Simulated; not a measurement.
Results of r²SCAN+rVV10 (plane waves, PAW) for LiGaO₂ (R-3m, No. 166, 4 atoms in the cell; start mp-8002; a measured phase of this formula has another space group).

Numerical settings: plane-wave cutoff 500 eV, 16×16×16 k mesh, Fermi–Dirac smearing 0.05 eV, scalar-relativistic PAW data made under PBE.

Cell (relaxed at this level):

Space group R-3m, hexagonal axes (No. 166); a = b = 2.901 Å, c = 14.334 Å, α = β = 90.00°, γ = 120.00°

```tsv
atom	site	symmetry	x	y	z
Li	3a	-3m	0.0000	0.0000	0.0000
Ga	3b	-3m	0.0000	0.0000	0.5000
O	6c	3m	0.0000	0.0000	0.2419
```
(The calculation used a cell of 4 atoms; values per cell refer to that cell.)

Problem. Predict the band gap.

Solution. 
- band gap: 4.91 eV (on the SCF k mesh)

Note: the relaxation could not lower the start's symmetry, so the cell can be a saddle point above a distorted one.

Spin–orbit coupling is not included.

Computing time: very roughly 3 core-minutes.

A start named mp-… is a Materials Project structure, which need not be a measured phase.

The program is a code for electronic structure.
